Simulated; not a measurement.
Consider Ge in the diamond structure (space group Fd-3m, No. 227; a = 5.762 Å). Axes: x, y, z lie along the cube axes.

All numbers come from PBE, no SOC.

For the base:

| Item | Result |
|---|---|
| Shortest interatomic distance | 4.715 bohr |
| Pressure | 0.0 GPa |
| Band gap | zero |

One thing is altered: the cell is stretched by 1.50 % along z with no lateral relaxation, atoms relaxed at fixed cell.

Problem. Estimate the effect on the shortest interatomic distance.

Solution. The shortest interatomic distance goes up by 0.0237 bohr, from 4.715 bohr to 4.738 bohr.

Problem. What happens to the pressure?

Solution. The pressure (mean of the normal stresses, compression positive) goes from zero to -0.8 GPa.

Problem. What does the calculation give for the energy relative to the base after the change?

Solution. The energy rises by 1.7 meV/atom.

Problem. What happens to the band gap?

Solution. The band gap stays zero.

The cells carry an imposed strain or load. Stability against distortions was not tested. A zero or small gap of Ge can be the functional's error rather than a property of the material.
